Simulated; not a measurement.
Consider SrHfO3 in the cubic perovskite structure (space group Pm-3m, No. 221; a = 4.106 Å).

One thing is altered: cell and atoms relaxed at a pressure of 7.5 GPa.

Levels (PAW, earlier PAW set): PBEsol (420 eV, no spin-orbit coupling); HSE06 (420 eV, without spin-orbit coupling); PBEsol+SOC (600 eV, spin-orbit coupling included).

One geometry, relaxed with PBEsol, under each level:

Notes on the quantities. electron mass: degenerate bands, along [100]; hole mass: degenerate bands, along [100].

The valence-band top lists the three highest levels at Γ (Kramers pairs under SOC), from the VBM.

```tsv
level	band gap	lowest conduction level above the VBM at special points	valence-band top at Γ	electron mass	hole mass
PBEsol	3.79 eV	Γ 3.79 eV; X 4.41 eV; R 6.35 eV	–	–	–
HSE06	[?]	[?]	–	–	–
PBEsol+SOC	3.69 eV	Γ 3.69 eV; X 4.38 eV; R 6.28 eV; M 6.67 eV	0.00, 0.00, -0.32 eV	0.32, 0.73 mₑ (at Γ)	0.30, 2.5 mₑ (at Γ)
```

Task: Give the withheld HSE06 results.

Result: 
- HSE06, band gap: 5.46 eV
- HSE06, lowest conduction level above the VBM at special points: Γ 5.46 eV; X 6.13 eV; R 8.08 eV

Single points use the geometry relaxed with PBEsol. Their cutoffs differ, which shifts pressures a little. The hybrid gap comes from the SCF mesh plus the semilocal run's edge points and a few special points and is an upper bound. Differences between runs with and without spin-orbit coupling are approximate. With Hf present, leaving out spin-orbit coupling can change the band edges. Load acts through the strain it causes; cell and atoms are relaxed under it. Effective masses come from finite differences of ±0.01 Å⁻¹. No phonon test of stability was made. No other phases were tried under pressure. Many cubic perovskites are stable only at high temperature; tilts and polar distortions were not tested.
